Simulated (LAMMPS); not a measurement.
Consider a symmetric tilt boundary about [1-10] in CdTe (zinc blende), boundary plane (111) of one grain on (-1-11) of the other (0 K).

All values are model results, not measurements: classical force field (static), pair style sw, file CdTe.sw, run in LAMMPS.

The boundary energy (lowest found) comes out as 0.000 J/m², the excess volume is 0.00 Å and the Σ is 3. The rotation about the axis comes out as 109.5 ° and the disorientation (full cubic symmetry) is 60.00 °. The largest excess energy of an atom is zero to within rounding. This boundary is the coherent twin, which keeps every atom fourfold coordinated, and the potential is too short-ranged to tell its stacking from the crystal's. The zero energy is thus a limit of the model, not a property of real CdTe. The lattice constant at 0 K comes out as 6.506 Å and the cost is around 16 core-seconds (rough).

Potential: file CdTe.sw of the LAMMPS distribution; its header cites Wang, Stroud and Markworth, Phys Rev B, 40, 3129 (1989).

Caution: in zinc blende a boundary also has a polarity, which the axes of the two grains fix.
